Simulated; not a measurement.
N interstitial in bcc Mo. Level of theory: PBE, PAW (plane waves to 420 eV).

The input as run:

Input:
```yaml
crystal:
  lattice:
    - [9.48245337, 0.0, 0.0]
    - [0.0, 9.48245337, 0.0]
    - [0.0, 0.0, 9.48245337]
  atoms:
    - { symbol: Mo, position: [0.0023535426, 0.0023535426, 0.0] }
    - { symbol: Mo, position: [0.1666666667, 0.1666666667, 0.2022242909] }
    - { symbol: Mo, position: [-0.0036789853, -0.0036789853, 0.3359872368] }
    - { symbol: Mo, position: [0.1666666667, 0.1666666667, 0.5] }
    - { symbol: Mo, position: [-0.0036789853, -0.0036789853, 0.6640127632] }
    - { symbol: Mo, position: [0.1666666667, 0.1666666667, 0.7977757091] }
    - { symbol: Mo, position: [0.0023535426, 0.3309797907, 0.0] }
    - { symbol: Mo, position: [0.1666666667, 0.5012517231, 0.1684921391] }
    - { symbol: Mo, position: [-0.0036789853, 0.3370123187, 0.3359872368] }
    - { symbol: Mo, position: [0.1666666667, 0.5014228601, 0.5] }
    - { symbol: Mo, position: [-0.0036789853, 0.3370123187, 0.6640127632] }
    - { symbol: Mo, position: [0.1666666667, 0.5012517231, 0.8315078609] }
    - { symbol: Mo, position: [0.0002153825, 0.6666666667, 0.0] }
    - { symbol: Mo, position: [0.1666666667, 0.8320816102, 0.1684921391] }
    - { symbol: Mo, position: [-0.0006800011, 0.6666666667, 0.3329687178] }
    - { symbol: Mo, position: [0.1666666667, 0.8319104732, 0.5] }
    - { symbol: Mo, position: [-0.0006800011, 0.6666666667, 0.6670312822] }
    - { symbol: Mo, position: [0.1666666667, 0.8320816102, 0.8315078609] }
    - { symbol: Mo, position: [0.3309797907, 0.0023535426, 0.0] }
    - { symbol: Mo, position: [0.5012517231, 0.1666666667, 0.1684921391] }
    - { symbol: Mo, position: [0.3370123187, -0.0036789853, 0.3359872368] }
    - { symbol: Mo, position: [0.5014228601, 0.1666666667, 0.5] }
    - { symbol: Mo, position: [0.3370123187, -0.0036789853, 0.6640127632] }
    - { symbol: Mo, position: [0.5012517231, 0.1666666667, 0.8315078609] }
    - { symbol: Mo, position: [0.3309797907, 0.3309797907, 0.0] }
    - { symbol: Mo, position: [0.5003898937, 0.5003898937, 0.1658670731] }
    - { symbol: Mo, position: [0.3370123187, 0.3370123187, 0.3359872368] }
    - { symbol: Mo, position: [0.501617046, 0.501617046, 0.5] }
    - { symbol: Mo, position: [0.3370123187, 0.3370123187, 0.6640127632] }
    - { symbol: Mo, position: [0.5003898937, 0.5003898937, 0.8341329269] }
    - { symbol: Mo, position: [0.3331179509, 0.6666666667, 0.0] }
    - { symbol: Mo, position: [0.5003898937, 0.8329434396, 0.1658670731] }
    - { symbol: Mo, position: [0.3340133344, 0.6666666667, 0.3329687178] }
    - { symbol: Mo, position: [0.501617046, 0.8317162873, 0.5] }
    - { symbol: Mo, position: [0.3340133344, 0.6666666667, 0.6670312822] }
    - { symbol: Mo, position: [0.5003898937, 0.8329434396, 0.8341329269] }
    - { symbol: Mo, position: [0.6666666667, 0.0002153825, 0.0] }
    - { symbol: Mo, position: [0.8320816102, 0.1666666667, 0.1684921391] }
    - { symbol: Mo, position: [0.6666666667, -0.0006800011, 0.3329687178] }
    - { symbol: Mo, position: [0.8319104732, 0.1666666667, 0.5] }
    - { symbol: Mo, position: [0.6666666667, -0.0006800011, 0.6670312822] }
    - { symbol: Mo, position: [0.8320816102, 0.1666666667, 0.8315078609] }
    - { symbol: Mo, position: [0.6666666667, 0.3331179509, 0.0] }
    - { symbol: Mo, position: [0.8329434396, 0.5003898937, 0.1658670731] }
    - { symbol: Mo, position: [0.6666666667, 0.3340133344, 0.3329687178] }
    - { symbol: Mo, position: [0.8317162873, 0.501617046, 0.5] }
    - { symbol: Mo, position: [0.6666666667, 0.3340133344, 0.6670312822] }
    - { symbol: Mo, position: [0.8329434396, 0.5003898937, 0.8341329269] }
    - { symbol: Mo, position: [0.6666666667, 0.6666666667, 0.0] }
    - { symbol: Mo, position: [0.8329434396, 0.8329434396, 0.1658670731] }
    - { symbol: Mo, position: [0.6666666667, 0.6666666667, 0.3330860778] }
    - { symbol: Mo, position: [0.8317162873, 0.8317162873, 0.5] }
    - { symbol: Mo, position: [0.6666666667, 0.6666666667, 0.6669139222] }
    - { symbol: Mo, position: [0.8329434396, 0.8329434396, 0.8341329269] }
    - { symbol: N, position: [0.1666666667, 0.1666666667, 0.0] }
  host:
    repeats: [3, 3, 3]
    atoms:
      - { symbol: Mo, position: [0.0, 0.0, 0.0] }
      - { symbol: Mo, position: [0.5, 0.5, 0.5] }
basis:
  ecutwfc: 420
  ecutrho_ratio: 4
  xc_grid: 2
kpoints:
  mp_grid: { grid: [4, 4, 4], shift: [0.5, 0.5, 0.5] }
hamiltonian:
  xc: pbe
  dispersion: none
  pseudopotentials: { kind: paw }
scf:
  n_extra_bands: 86
  occupations: { method: fermi_dirac, width: 0.05 }
checkpoint:
  read: qp0m0.run
  write: qp0m0.mesh.run
  write_every: 1000
  write_wavefunctions: false
output:
  forces: true
  eigenvalues: true
  eigenstates:
    kpoints:
      - [0.0, 0.0, 0.0]
    e_range: [-1.0, 1.0]
    localisation: true
```

Output (later SCF tables left out, long numbers rounded):

```
WARN dft: RAYON_NUM_THREADS=8 ignored (pool sized by the plan → 8); use --threads N
Pseudopotentials: kind: paw
Pseudopotential: Mo, paw, valence charge 14
Pseudopotential: N, paw, valence charge 5
Functional definition: PBE
Crystal: 55 atoms, lattice volume = 852.633 Å³
Basis set: ecut = 420 eV, 16831 PW (Γ), exchange–correlation on 128×128×128 points (8 copies of the dense FFT grid, shifted against one another)
Bands: 467, of which v1, the nominal top of the filled ones, is band 381 counted from 1 (380 counted from 0)
Symmetry: 16 space group operations
Space group: P4/mmm (ITA 123), of the structure as read, at distance tolerance 9.5e-5 Å
k-points: 6 of 64
Initial density: read from a saved state, or passed on in memory by an earlier SCF of this step, an earlier step, the calling program or the single point that …
Stability of the state it starts from, as read at its close in the unpolarized treatment …
Initial wavefunctions: pseudopotential atomic-orbital guess
Eigensolver: davidson
Functional: x = pbe(κ = 0.804, μ = 0.219515), c = pbe(β = 0.066725)
iter 1 solved again at ethr=1.16e-8 eV; its pass at ethr=3.10e-3 eV (dr2=8.79e-5 eV) is discarded
SCF iter   1: F=—  HF=-268008.465771 eV  |F-HF|=—  |Δ(HF+E_count)|=         —  Δρ=3.51e-7  dr2=1.45e-9  ethr=1.16e-8  ⟨swp⟩=4.0  Hψ=16996  notcnv=0
all-band conjugate gradients solve this SCF's bands
preconditioner: auto → Kerker (q_TF=auto, 2.677 Å⁻¹)
SCF iter   2: F=-268008.465788 eV  HF=-268008.465788 eV  |F-HF|=4.07e-10  |Δ(HF+E_count)|=   1.66e-5  Δρ=2.05e-7  dr2=5.71e-10  ethr=1.00e-12  ⟨swp⟩=6.3  Hψ=9247  notcnv=0
SCF 1 converged in 2 iterations: F = -268008.465788 eV  dr2 = 5.71e-10
NSCF: frozen V_eff on 1 k-points
SCF converged after 2 iterations
Free energy (F): -268008.465788 eV
Harris-Foulkes:  -268008.465788 eV  (|F-HF|=4.07e-10)
Internal energy: -268008.192487 eV  (E = F + TS)
E sigma→0 (E₀):  -268008.329137 eV
Entropy (-TS):   -0.273301 eV (-4.969 meV/atom)
Fermi energy:    20.956137 eV
--- Per-component energies (eV) ---
  E_band       = -3011.205034
  E_kinetic    = 23946.511370
  E_local      = -42710.747803  (includes V_loc(G=0)·N_el)
  E_nonlocal   = 7746.411070
  E_hartree    = 14123.469622
  E_xc         = -9974.910292
  E_vxc        = -12451.673158  (∫ρ·V_xc dr)
  E_paw        = -172993.009424  (= ΣΔE_a)
  E_vpaw       = -7788.647663  (= ΣTr[D̂ρ^β])
  E_aug_tail   = 0.002364  (compensation charges beyond the density's cutoff)
  E_ewald      = -88145.919395
  E_smearing   = -0.273301  (= −TS)
  E_closure    = 0.000000  (closes the sum)
  Σ components = -268008.465788   (vs F -268008.465788, Δ=0.00e0)
  [band-id]    e_kinetic+e_local+e_nonlocal+2·e_hartree+e_vxc+e_vpaw+e_augmentation_tail = -3011.204576   (vs E_band -3011.205034, Δ=4.58e-4)
--- Forces (eV/Å), atoms counted from 1 ---
  atom   1  Mo    -0.00215001    -0.00215001     0.00000000
  atom   2  Mo     0.00000000     0.00000000     0.00649292
  atom   3  Mo     0.00145656     0.00145656    -0.00043074
  atom   4  Mo    -0.00000000    -0.00000000     0.00000000
  atom   5  Mo     0.00145656     0.00145656     0.00043074
  atom   6  Mo     0.00000000     0.00000000    -0.00649292
  atom   7  Mo    -0.00215001     0.00215001     0.00000000
  atom   8  Mo    -0.00000000    -0.00192531    -0.00056176
  atom   9  Mo     0.00145656    -0.00145656    -0.00043074
  atom  10  Mo     0.00000000    -0.00010425     0.00000000
  atom  11  Mo     0.00145656    -0.00145656     0.00043074
  atom  12  Mo    -0.00000000    -0.00192531     0.00056176
  atom  13  Mo    -0.00015897     0.00000000     0.00000000
  atom  14  Mo    -0.00000000     0.00192531    -0.00056176
  atom  15  Mo     0.00006778     0.00000000    -0.00005441
  atom  16  Mo     0.00000000     0.00010425     0.00000000
  atom  17  Mo     0.00006778     0.00000000     0.00005441
  atom  18  Mo    -0.00000000     0.00192531     0.00056176
  atom  19  Mo     0.00215001    -0.00215001     0.00000000
  atom  20  Mo    -0.00192531     0.00000000    -0.00056176
  atom  21  Mo    -0.00145656     0.00145656    -0.00043074
  atom  22  Mo    -0.00010425     0.00000000     0.00000000
  atom  23  Mo    -0.00145656     0.00145656     0.00043074
  atom  24  Mo    -0.00192531    -0.00000000     0.00056176
  atom  25  Mo     0.00215001     0.00215001     0.00000000
  atom  26  Mo     0.00031689     0.00031689    -0.00033219
  atom  27  Mo    -0.00145656    -0.00145656    -0.00043074
  atom  28  Mo     0.00040059     0.00040059     0.00000000
  atom  29  Mo    -0.00145656    -0.00145656     0.00043074
  atom  30  Mo     0.00031689     0.00031689     0.00033219
  atom  31  Mo     0.00015897     0.00000000     0.00000000
  atom  32  Mo     0.00031689    -0.00031689    -0.00033219
  atom  33  Mo    -0.00006778    -0.00000000    -0.00005441
  atom  34  Mo     0.00040059    -0.00040059     0.00000000
  atom  35  Mo    -0.00006778    -0.00000000     0.00005441
  atom  36  Mo     0.00031689    -0.00031689     0.00033219
  atom  37  Mo     0.00000000    -0.00015897     0.00000000
  atom  38  Mo     0.00192531    -0.00000000    -0.00056176
  atom  39  Mo     0.00000000     0.00006778    -0.00005441
  atom  40  Mo     0.00010425     0.00000000     0.00000000
  atom  41  Mo    -0.00000000     0.00006778     0.00005441
  atom  42  Mo     0.00192531    -0.00000000     0.00056176
  atom  43  Mo     0.00000000     0.00015897     0.00000000
  atom  44  Mo    -0.00031689     0.00031689    -0.00033219
  atom  45  Mo     0.00000000    -0.00006778    -0.00005441
  atom  46  Mo    -0.00040059     0.00040059     0.00000000
  atom  47  Mo     0.00000000    -0.00006778     0.00005441
  atom  48  Mo    -0.00031689     0.00031689     0.00033219
  atom  49  Mo    -0.00000000    -0.00000000     0.00000000
  atom  50  Mo    -0.00031689    -0.00031689    -0.00033219
  atom  51  Mo     0.00000000     0.00000000    -0.00108404
  atom  52  Mo    -0.00040059    -0.00040059     0.00000000
  atom  53  Mo     0.00000000     0.00000000     0.00108404
  atom  54  Mo    -0.00031689    -0.00031689     0.00033219
  atom  55  N     -0.00000000     0.00000000     0.00000000
  max |Σ_I F_I| component: 6.88e-18 eV/Å
--- Band table (eV; the first three rows and the last of 6) ---
  k-point 0: bands = [bands 370 to 391 of 467] ["20.1460", "20.1715", "20.1869", "20.2130", "20.3991", "20.6147", "20.6747", "20.6845", "20.7182", "20.7364", "20.7585", "20.7707", "20.8587", "20.8799", "20.8914", "20.9406", "21.0844", "21.0975", "21.1685", "21.1969", "21.2077", "21.2292"]
  k-point 1: bands = [bands 370 to 391 of 467] ["20.1705", "20.2419", "20.2483", "20.3048", "20.3377", "20.6270", "20.6585", "20.6748", "20.7461", "20.8303", "20.8551", "20.8738", "21.0291", "21.0780", "21.1223", "21.1935", "21.2452", "21.2692", "21.2700", "21.2987", "21.3295", "21.3601"]
  k-point 2: bands = [bands 370 to 391 of 467] ["20.2073", "20.2582", "20.2923", "20.3311", "20.3613", "20.5163", "20.6374", "20.7401", "20.7599", "20.8159", "20.8491", "20.8820", "20.9206", "21.0431", "21.0952", "21.1295", "21.1892", "21.2162", "21.2567", "21.2646", "21.2850", "21.3507"]
  k-point 5: bands = [bands 370 to 391 of 467] ["20.6792", "20.6968", "20.7676", "20.7991", "20.9195", "20.9262", "20.9305", "20.9985", "21.1017", "21.1148", "21.1523", "21.2199", "21.2599", "21.3027", "21.3196", "21.3250", "21.3302", "21.3812", "21.4121", "21.4136", "21.4399", "21.4913"]
```
